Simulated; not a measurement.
BaO2 (I4/mmm, No. 139)

Calculation: r²SCAN+SOC (PAW).

Run with plane-wave cutoff 560 eV, 12×12×12 k mesh, Fermi–Dirac smearing 0.01 eV, PAW data made under PBE.

Cell: measured lattice: a = b = 3.8114 Å, c = 6.8215 Å, α = β = γ = 90.00°.

band gap: 2.70 eV (direct)
direct gap at Γ: 4.99 eV

Note: cell and atoms aren't relaxed at this level (largest force component 0.20 eV/Å).

Computed values are for the static lattice.

Cost on a shared machine: around 4 core-minutes (rough).
